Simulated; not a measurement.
The starting structures come from a database of crystals and need not be the phases stable at ambient conditions.

By PBEsol, the system below comes out a metal.

A figure of merit of an interconnect metal is its ballistic conductance per area.

```xyz
2
Lattice="4.4438 0.0000 0.0000 -2.2219 3.8485 0.0000 2.2219 1.2828 1.8142" Properties=species:S:1:pos:R:3 pbc="T T T"
Sc     0.0000     2.5656     0.9071
Co     0.0000     0.0000     0.0000
```

The cell is taken as given; by PBEsol it stands under a pressure of -7.9 GPa.

Signs of the converged moments (0: under 0.4 μB), in the order of the atoms: 0 0.

The current flows along the normal of the first two printed cell vectors, the (111) plane of the conventional cell. No spin-orbit coupling; the value is a mean over 0.1 eV about the Fermi level. The run is spin-polarised; it started from antiparallel moments on Sc and Co and converged to a non-magnetic state.

Problem. Estimate the ballistic conductance per area that PBEsol returns for this system.

Solution. 0.46 × 10¹⁵ S/m² for both spins.
